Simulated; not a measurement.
Consider this model of liquid or glassy (it is in mid-quench) As30Te45. The frame is taken from the quench, at a set temperature of 652 K (mean kinetic temperature of the ramp that ends there 709 K), run with the CHGNet potential and a short-range wall. The volume is set by the preparation, not predicted. It is a model cell: composition and starting density were chosen by hand, and all elements were melted together. Levels lie close to the Fermi energy in this frame, and no moments were tried. The stretch lasted under a few ps.

```
CELL_PARAMETERS angstrom
     13.45797     0.00000     0.00000
      0.00000    13.45797     0.00000
      0.00000     0.00000    13.45797
ATOMIC_POSITIONS crystal
  As 0.08880 0.95783 0.57510
  As 0.73398 0.53280 0.71718
  As 0.83608 0.24826 0.79759
  As 0.90800 0.31258 0.23607
  As 0.75283 0.33198 0.04131
  As 0.41341 0.54072 0.47219
  As 0.38374 0.16698 0.35802
  As 0.71922 0.37753 0.87294
  As 0.52917 0.44648 0.83159
  As 0.91374 0.80968 0.45510
  As 0.26336 0.69872 0.13796
  As 0.02220 0.89738 0.32810
  As 0.04024 0.30128 0.11180
  As 0.42455 0.99352 0.34518
  As 0.96682 0.02131 0.47482
  As 0.32073 0.12745 0.75396
  As 0.39891 0.78885 0.23178
  As 0.16749 0.84191 0.41527
  As 0.82722 0.66169 0.24460
  As 0.88983 0.46266 0.98968
  As 0.66085 0.14313 0.16156
  As 0.70889 0.96693 0.80837
  As 0.34691 0.64112 0.32299
  As 0.08654 0.13211 0.13088
  As 0.10594 0.85168 0.99901
  As 0.98180 0.75758 0.82910
  As 0.66860 0.83034 0.91503
  As 0.95844 0.33864 0.86841
  As 0.44652 0.10407 0.19987
  As 0.16771 0.67763 0.29890
  Te 0.44309 0.89255 0.06005
  Te 0.93146 0.80043 0.14028
  Te 0.26487 0.23697 0.06988
  Te 0.55213 0.18108 0.50884
  Te 0.71337 0.57715 0.12965
  Te 0.42018 0.27016 0.88522
  Te 0.90853 0.93928 0.75563
  Te 0.27501 0.94841 0.20207
  Te 0.96921 0.49060 0.17070
  Te 0.21421 0.98919 0.91318
  Te 0.04697 0.74372 0.63031
  Te 0.81585 0.38210 0.64784
  Te 0.32725 0.42943 0.15677
  Te 0.47866 0.63213 0.82304
  Te 0.67794 0.74509 0.68656
  Te 0.52693 0.46626 0.33014
  Te 0.99626 0.28629 0.42931
  Te 0.25878 0.61390 0.85993
  Te 0.16972 0.46334 0.29090
  Te 0.42863 0.43165 0.64819
  Te 0.18041 0.50377 0.49482
  Te 0.81539 0.16761 0.42103
  Te 0.11027 0.34751 0.70464
  Te 0.27319 0.72255 0.60877
  Te 0.71411 0.07839 0.96383
  Te 0.69231 0.94995 0.50305
  Te 0.07017 0.55468 0.77796
  Te 0.67553 0.17419 0.67817
  Te 0.10777 0.63926 0.99892
  Te 0.12337 0.18350 0.82845
  Te 0.97648 0.01033 0.03601
  Te 0.30719 0.30838 0.51251
  Te 0.80824 0.51000 0.43351
  Te 0.77116 0.65182 0.89010
  Te 0.50856 0.49762 0.02587
  Te 0.14918 0.11584 0.33997
  Te 0.16831 0.13395 0.57957
  Te 0.50076 0.97425 0.56120
  Te 0.82218 0.05448 0.22886
  Te 0.47242 0.06230 0.87366
  Te 0.64559 0.82759 0.10543
  Te 0.63896 0.26167 0.30710
  Te 0.33721 0.87956 0.71680
  Te 0.73460 0.79028 0.37099
  Te 0.62986 0.55456 0.52836
```

These are PBE-D3(BJ), scalar-relativistic without spin-orbit coupling, PAW (unnamed code default set, large-core Te) (plane waves to 420 eV) values and carry that method's errors. Sampling: one k-point at (1/4, 1/4, 1/4); Fermi-Dirac width 0.1 eV; no spin polarisation. One k-point is coarse where levels lie close to the Fermi energy, as here: forces can move by some tenths of an eV/Å on a denser mesh.

Task: What static pressure (without the ions' kinetic part) does the frame have on this sampling and cutoff?

Result: -0.12 GPa

Task: Give the forces on the atoms.

Result: 
```json
[
 {"atom": "As1", "Fx": "0.94", "Fy": "-1.21", "Fz": "1.17"},
 {"atom": "As2", "Fx": "-0.74", "Fy": "0.47", "Fz": "0.71"},
 {"atom": "As3", "Fx": "-1.61", "Fy": "-1.05", "Fz": "-0.21"},
 {"atom": "As4", "Fx": "-0.16", "Fy": "0.17", "Fz": "0.13"},
 {"atom": "As5", "Fx": "0.36", "Fy": "0.52", "Fz": "0.75"},
 {"atom": "As6", "Fx": "-0.42", "Fy": "0.27", "Fz": "0.23"},
 {"atom": "As7", "Fx": "-0.51", "Fy": "0.52", "Fz": "0.15"},
 {"atom": "As8", "Fx": "-0.04", "Fy": "0.03", "Fz": "-0.39"},
 {"atom": "As9", "Fx": "0.46", "Fy": "-0.39", "Fz": "0.26"},
 {"atom": "As10", "Fx": "-0.17", "Fy": "0.63", "Fz": "-0.26"},
 {"atom": "As11", "Fx": "0.00", "Fy": "-0.31", "Fz": "0.40"},
 {"atom": "As12", "Fx": "-1.17", "Fy": "0.20", "Fz": "-0.15"},
 {"atom": "As13", "Fx": "-0.12", "Fy": "0.21", "Fz": "-0.44"},
 {"atom": "As14", "Fx": "-0.16", "Fy": "-0.58", "Fz": "-0.03"},
 {"atom": "As15", "Fx": "-0.96", "Fy": "-0.94", "Fz": "-1.23"},
 {"atom": "As16", "Fx": "-0.13", "Fy": "0.33", "Fz": "0.23"},
 {"atom": "As17", "Fx": "0.28", "Fy": "0.52", "Fz": "0.11"},
 {"atom": "As18", "Fx": "0.85", "Fy": "0.12", "Fz": "0.12"},
 {"atom": "As19", "Fx": "1.48", "Fy": "0.14", "Fz": "0.76"},
 {"atom": "As20", "Fx": "-1.20", "Fy": "0.06", "Fz": "-0.27"},
 {"atom": "As21", "Fx": "-0.26", "Fy": "-0.59", "Fz": "-0.26"},
 {"atom": "As22", "Fx": "0.76", "Fy": "0.14", "Fz": "-0.97"},
 {"atom": "As23", "Fx": "-0.20", "Fy": "-0.36", "Fz": "-0.16"},
 {"atom": "As24", "Fx": "1.38", "Fy": "-0.46", "Fz": "0.88"},
 {"atom": "As25", "Fx": "-0.48", "Fy": "-0.03", "Fz": "-0.16"},
 {"atom": "As26", "Fx": "-0.34", "Fy": "0.98", "Fz": "-0.05"},
 {"atom": "As27", "Fx": "-0.45", "Fy": "-1.37", "Fz": "-0.17"},
 {"atom": "As28", "Fx": "2.61", "Fy": "0.60", "Fz": "0.93"},
 {"atom": "As29", "Fx": "0.48", "Fy": "0.02", "Fz": "-0.75"},
 {"atom": "As30", "Fx": "-0.03", "Fy": "0.39", "Fz": "-0.01"},
 {"atom": "Te31", "Fx": "0.71", "Fy": "0.13", "Fz": "-0.80"},
 {"atom": "Te32", "Fx": "-0.06", "Fy": "-0.48", "Fz": "0.00"},
 {"atom": "Te33", "Fx": "-0.04", "Fy": "-0.05", "Fz": "-0.15"},
 {"atom": "Te34", "Fx": "-0.63", "Fy": "0.08", "Fz": "-0.10"},
 {"atom": "Te35", "Fx": "-1.17", "Fy": "-0.52", "Fz": "-1.16"},
 {"atom": "Te36", "Fx": "-0.17", "Fy": "-0.42", "Fz": "-0.10"},
 {"atom": "Te37", "Fx": "-0.10", "Fy": "-0.28", "Fz": "0.23"},
 {"atom": "Te38", "Fx": "-0.46", "Fy": "0.19", "Fz": "0.65"},
 {"atom": "Te39", "Fx": "0.17", "Fy": "0.71", "Fz": "0.83"},
 {"atom": "Te40", "Fx": "0.47", "Fy": "-0.04", "Fz": "-0.26"},
 {"atom": "Te41", "Fx": "0.24", "Fy": "-0.31", "Fz": "0.38"},
 {"atom": "Te42", "Fx": "0.85", "Fy": "-1.05", "Fz": "-1.47"},
 {"atom": "Te43", "Fx": "0.70", "Fy": "-0.12", "Fz": "-0.33"},
 {"atom": "Te44", "Fx": "0.32", "Fy": "0.89", "Fz": "-0.14"},
 {"atom": "Te45", "Fx": "-0.11", "Fy": "0.14", "Fz": "-0.13"},
 {"atom": "Te46", "Fx": "-0.12", "Fy": "0.15", "Fz": "0.18"},
 {"atom": "Te47", "Fx": "-0.28", "Fy": "0.23", "Fz": "-0.80"},
 {"atom": "Te48", "Fx": "0.48", "Fy": "-0.18", "Fz": "-0.55"},
 {"atom": "Te49", "Fx": "-0.78", "Fy": "-0.69", "Fz": "0.06"},
 {"atom": "Te50", "Fx": "-0.51", "Fy": "-0.17", "Fz": "-0.42"},
 {"atom": "Te51", "Fx": "0.15", "Fy": "-0.18", "Fz": "0.69"},
 {"atom": "Te52", "Fx": "-0.37", "Fy": "0.10", "Fz": "0.04"},
 {"atom": "Te53", "Fx": "-0.31", "Fy": "0.64", "Fz": "-0.34"},
 {"atom": "Te54", "Fx": "-0.11", "Fy": "-0.38", "Fz": "-0.26"},
 {"atom": "Te55", "Fx": "0.04", "Fy": "0.71", "Fz": "0.11"},
 {"atom": "Te56", "Fx": "0.98", "Fy": "0.13", "Fz": "0.45"},
 {"atom": "Te57", "Fx": "-0.36", "Fy": "-0.35", "Fz": "-0.40"},
 {"atom": "Te58", "Fx": "-0.02", "Fy": "-0.16", "Fz": "-0.04"},
 {"atom": "Te59", "Fx": "-0.61", "Fy": "-0.39", "Fz": "0.63"},
 {"atom": "Te60", "Fx": "0.37", "Fy": "-0.49", "Fz": "0.66"},
 {"atom": "Te61", "Fx": "-0.75", "Fy": "-0.40", "Fz": "-0.51"},
 {"atom": "Te62", "Fx": "0.23", "Fy": "0.44", "Fz": "0.26"},
 {"atom": "Te63", "Fx": "0.30", "Fy": "-0.18", "Fz": "-0.03"},
 {"atom": "Te64", "Fx": "0.34", "Fy": "0.56", "Fz": "0.03"},
 {"atom": "Te65", "Fx": "-0.07", "Fy": "-0.14", "Fz": "-0.07"},
 {"atom": "Te66", "Fx": "0.23", "Fy": "0.38", "Fz": "-0.17"},
 {"atom": "Te67", "Fx": "0.35", "Fy": "0.36", "Fz": "-0.26"},
 {"atom": "Te68", "Fx": "-0.87", "Fy": "0.01", "Fz": "0.46"},
 {"atom": "Te69", "Fx": "0.10", "Fy": "0.14", "Fz": "-0.04"},
 {"atom": "Te70", "Fx": "0.24", "Fy": "-0.06", "Fz": "0.28"},
 {"atom": "Te71", "Fx": "-0.02", "Fy": "0.26", "Fz": "0.48"},
 {"atom": "Te72", "Fx": "0.18", "Fy": "0.87", "Fz": "0.76"},
 {"atom": "Te73", "Fx": "0.17", "Fy": "0.55", "Fz": "0.27"},
 {"atom": "Te74", "Fx": "-0.29", "Fy": "0.08", "Fz": "0.03"},
 {"atom": "Te75", "Fx": "0.13", "Fy": "0.29", "Fz": "-0.25"}
]
```
(forces in eV/Å)
